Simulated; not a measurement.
Start from Ag in the fcc (Cu type) structure (space group Fm-3m, No. 225; a = 4.054 Å; relaxed with 0.1 eV smearing). Axes: x, y, z lie along the cube axes.

Computed with PBEsol (plane waves to 420 eV, PAW, spin-orbit coupling left out).

Base values:

- Shortest interatomic distance = 2.866 Å

Now apply this change: a pure shear with ε_xy = ε_yx = 0.0114; the atoms relax in the strained cell.

Question: Predict the new energy relative to the base.

Answer: The energy increases by 1.5 meV/atom.

Question: Predict the new stress.

Answer: The stress (xx, yy, zz, yz, xz, xy; compression positive) amounts to (0.1, 0.1, 0.0, 0.0, 0.0, -1.3) GPa.

Question: How does this affect the shortest interatomic distance?

Answer: The shortest interatomic distance shrinks by 0.0327 Å to 2.834 Å.

Stability against distortions was not tested.

The program is a code for electronic structure.
